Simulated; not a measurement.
A structure of tetragonal PbTiO3 (0 0 1) on silicon (0 0 1) (film strained to the substrate, faces as cut) off equilibrium:

```yaml
crystal:
  lattice:
    - [3.86787, 0.00000, 0.01321]
    - [0.00000, 3.86787, -0.02356]
    - [-1.50015, -0.18804, 31.17931]
  atoms:
    - { symbol: Si, position: [0.02240, 0.06900, 0.05755] }
    - { symbol: Si, position: [0.50498, 0.08389, 0.01172] }
    - { symbol: Si, position: [0.55321, 0.56283, 0.14457] }
    - { symbol: Si, position: [0.03743, 0.56925, 0.10034] }
    - { symbol: Si, position: [0.08439, 0.05789, 0.23257] }
    - { symbol: Si, position: [0.56871, 0.06258, 0.18852] }
    - { symbol: Si, position: [0.61516, 0.56055, 0.32044] }
    - { symbol: Si, position: [0.09962, 0.55914, 0.27658] }
    - { symbol: Si, position: [0.14626, 0.07538, 0.40808] }
    - { symbol: Si, position: [0.63048, 0.06511, 0.36447] }
    - { symbol: Si, position: [0.67012, 0.55922, 0.49894] }
    - { symbol: Si, position: [0.16462, 0.58017, 0.45097] }
    - { symbol: Pb, position: [0.26712, 0.19060, 0.57574] }
    - { symbol: Ti, position: [0.87491, 0.70611, 0.67578] }
    - { symbol: O, position: [0.86064, 0.68785, 0.62097] }
    - { symbol: O, position: [0.84814, 0.20056, 0.51776] }
    - { symbol: O, position: [0.43461, 0.67732, 0.53942] }
    - { symbol: Pb, position: [0.39890, 0.21811, 0.74301] }
    - { symbol: Ti, position: [0.93391, 0.73074, 0.83650] }
    - { symbol: O, position: [0.91290, 0.72521, 0.78125] }
    - { symbol: O, position: [0.88164, 0.20982, 0.69448] }
    - { symbol: O, position: [0.38174, 0.71117, 0.69458] }
    - { symbol: Pb, position: [0.46250, 0.26042, 0.90591] }
    - { symbol: Ti, position: [0.99743, 0.57188, 0.99827] }
    - { symbol: O, position: [0.97220, 0.60281, 0.94210] }
    - { symbol: O, position: [0.93947, 0.22832, 0.85376] }
    - { symbol: O, position: [0.44072, 0.72407, 0.85585] }
```

Computed with PBE (plane waves to 420 eV, PAW). No spin–orbit coupling; the runs are not spin-polarised. Its k-point mesh 6×6×1, Fermi–Dirac width 0.05 eV.

Q: What forces act on the atoms (eV/Å, in the order given), and what is the pressure?

A: 
```csv
atom,Fx,Fy,Fz
Si1,-0.021,0.076,0.594
Si2,0.001,-0.286,-0.186
Si3,0.004,-0.037,-0.198
Si4,-0.009,-0.015,0.578
Si5,0.006,-0.019,-0.024
Si6,-0.005,0.086,-0.004
Si7,0.021,0.042,0.046
Si8,-0.011,0.086,-0.023
Si9,0.040,-0.023,-0.130
Si10,-0.020,0.038,-0.199
Si11,0.084,-0.261,1.064
Si12,-0.294,0.253,-0.165
Pb13,-0.080,-0.254,0.965
Ti14,0.015,-0.080,0.043
O15,0.086,0.057,-0.103
O16,-0.224,-0.116,-0.653
O17,0.391,0.407,-0.781
Pb18,0.003,-0.045,-0.016
Ti19,-0.003,0.013,-0.482
O20,0.010,0.008,0.295
O21,0.014,0.018,0.021
O22,-0.022,0.013,0.024
Pb23,-0.030,-0.477,-1.344
Ti24,-0.015,0.498,-1.524
O25,0.037,0.108,1.529
O26,0.015,-0.036,0.364
O27,0.007,-0.054,0.309
```

Pressure: -0.62 GPa.
